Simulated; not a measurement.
Results of PBE (PAW) for tetragonal perovskite PbTiO₃.

Numerical settings: plane-wave cutoff 520 eV, 10×10×8 k mesh (along the axes of the cell as run), Fermi–Dirac smearing 0.01 eV, no spin polarisation, scalar-relativistic PAW data made under PBE.

Cell (measured lattice):

Space group P4mm (No. 99); a = b = 3.904 Å, c = 4.152 Å, α = β = γ = 90.00°

```
atom  site  symmetry       x       y       z
----  ----  --------  ------  ------  ------
Ti      1b       4mm  0.5000  0.5000  0.5365
Pb      1a       4mm  0.0000  0.0000  0.9955
O       1b       4mm  0.5000  0.5000  0.1106
O       2c      2mm.  0.0000  0.5000  0.6157
```

**Question.** Give the computed band gap, smallest direct gap on the k points sampled and direct gap at Γ.

**Answer.** 
band gap: 1.74 eV
smallest direct gap on the k points sampled: 2.15 eV
direct gap at Γ: 3.15 eV

Note: cell and atoms aren't relaxed at this level (largest force component 0.17 eV/Å, pressure 4.8 GPa).

Spin–orbit coupling is not included; with these elements it can move the gap by several tenths of an eV or more.

Static lattice: no zero-point or thermal effects.

Cost on a shared machine: about 50 core-seconds (a rough figure).
